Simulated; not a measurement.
Levels about the gap of amorphous La6Ti14O37 (57 atoms in a cell of 788 Å³, 4.42 g/cm³; zone centre alone, so wide bands show as single levels with stretches between that a denser mesh fills), at the geometry that PBE relaxed, where it gives 0.0 GPa on a denser mesh. The participation number counts the atoms over which a state spreads; weights are charges in smoothed Voronoi cells. The levels come from a single point, so bond lengths are those of that geometry. Method of the levels: PBE, scalar-relativistic without spin-orbit coupling. Sampling: the zone centre alone; Fermi-Dirac width 0.02 eV; no spin polarisation. At PBE the lowest empty level spreads over fewer atoms than the next one above it, but in so small a cell this alone does not show a localised band-tail or defect state.

Preparation: random packing, a CHGNet melt and quench, and a DFT relaxation. O atoms were pushed apart under 1.9 Å during the dynamics, to hinder bonds among them. The hot cell started wider than the set density and was brought back towards it in steps. It is the lowest in DFT energy of 2 quenches. It is a model cell: composition and starting density were chosen by hand, and all elements were melted together. No dispersion term was used. Its density started from a set value of 4.45 and ended at 4.42 g/cm³. The quench (nominally 240 K/ps over its main leg) was far faster than any real one, so the model tends to hold more defects than a real film. Values belong to this one cell and scatter from quench to quench. Volume and shape were free in the relaxation.

```json
[
 {"E - E(highest filled), eV": "-0.34", "filling": "filled", "participation number": "22.5", "largest on": "O, 3 neighbours", "weight O": "0.92", "weight Ti": "0.06", "weight La": "0.02"},
 {"E - E(highest filled), eV": "-0.26", "filling": "filled", "participation number": "21.4", "largest on": "O, 3 neighbours", "weight O": "0.91", "weight Ti": "0.06", "weight La": "0.03"},
 {"E - E(highest filled), eV": "-0.21", "filling": "filled", "participation number": "10.1", "largest on": "O, 3 neighbours", "weight O": "0.93", "weight Ti": "0.04", "weight La": "0.03"},
 {"E - E(highest filled), eV": "-0.18", "filling": "filled", "participation number": "22.5", "largest on": "O, 2 neighbours", "weight O": "0.92", "weight Ti": "0.05", "weight La": "0.03"},
 {"E - E(highest filled), eV": "-0.15", "filling": "filled", "participation number": "18.2", "largest on": "O, 3 neighbours", "weight O": "0.93", "weight Ti": "0.04", "weight La": "0.03"},
 {"E - E(highest filled), eV": "-0.10", "filling": "filled", "participation number": "19.5", "largest on": "O, 3 neighbours", "weight O": "0.92", "weight Ti": "0.05", "weight La": "0.03"},
 {"E - E(highest filled), eV": "0.00", "filling": "filled", "participation number": "15.9", "largest on": "O, 3 neighbours", "weight O": "0.94", "weight Ti": "0.04", "weight La": "0.02"},
 {"E - E(highest filled), eV": "2.96", "filling": "empty", "participation number": "5.6", "largest on": "Ti, 5 neighbours", "weight O": "0.20", "weight Ti": "0.77", "weight La": "0.03"},
 {"E - E(highest filled), eV": "3.13", "filling": "empty", "participation number": "14.5", "largest on": "Ti, 5 neighbours", "weight O": "0.19", "weight Ti": "0.79", "weight La": "0.02"},
 {"E - E(highest filled), eV": "3.18", "filling": "empty", "participation number": "12.3", "largest on": "Ti, 6 neighbours", "weight O": "0.20", "weight Ti": "0.77", "weight La": "0.03"},
 {"E - E(highest filled), eV": "3.20", "filling": "empty", "participation number": "5.8", "largest on": "Ti, 6 neighbours", "weight O": "0.21", "weight Ti": "0.76", "weight La": "0.03"},
 {"E - E(highest filled), eV": "3.25", "filling": "empty", "participation number": "8.8", "largest on": "Ti, 5 neighbours", "weight O": "0.20", "weight Ti": "0.77", "weight La": "0.03"},
 {"E - E(highest filled), eV": "3.34", "filling": "empty", "participation number": "12.6", "largest on": "Ti, 5 neighbours", "weight O": "0.21", "weight Ti": "0.76", "weight La": "0.03"},
 {"E - E(highest filled), eV": "3.35", "filling": "empty", "participation number": "11.2", "largest on": "Ti, 5 neighbours", "weight O": "0.19", "weight Ti": "0.79", "weight La": "0.02"}
]
```

Most localised among these is the empty level at +2.96 eV, on a Ti atom, which has 5 neighbours (O 1.79 Å, O 1.93 Å, O 1.96 Å, O 2.03 Å, O 2.04 Å).
